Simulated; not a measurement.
rock salt SnTe, (001) cell, strained to SnTe +2.0% (held in plane at the lattice of SnTe strained by +2 %): strain +2.00 and +2.00 % in plane, -0.13 % along the normal after relaxing.

```xyz
4
Lattice="4.6232 0.0000 0.0000 0.0000 4.6232 0.0000 0.0000 0.0000 6.4018" Properties=species:S:1:pos:R:3 pbc="T T T"
Sn     0.0000     0.0000     0.0000
Te     2.3116     2.3116     0.0000
Sn     2.3116     2.3116     3.2009
Te     0.0000     0.0000     3.2009
```

Values marked by level come from PBE (plane waves to 420 eV, PAW); HSE06 (plane waves to 420 eV, PAW). Geometries and values that name no level are of the first. Scalar-relativistic, without spin–orbit coupling; with elements this heavy it can move edges by tenths of an eV. Its k-point mesh 7×7×5, Fermi–Dirac width 0.01 eV. HSE06 ran on meshes of its own (4×4×3); its edges and gaps are taken over the mesh and over extra points off it, mostly where PBE has its edges.

All levels ran on one geometry.

| level | mesh | gap (eV) | valence edge over the mean potential (eV) | conduction edge (eV) |
|---|---|---|---|---|
| PBE | 7×7×5 | 0.14 | 0.87 | 1.00 |
| HSE06 | 4×4×3 | … | … | … |

Problem. Some entries are withheld; supply them.

Solution. 
- HSE06, gap (eV): 0.39
- HSE06, valence edge over the mean potential (eV): 0.73
- HSE06, conduction edge (eV): 1.13
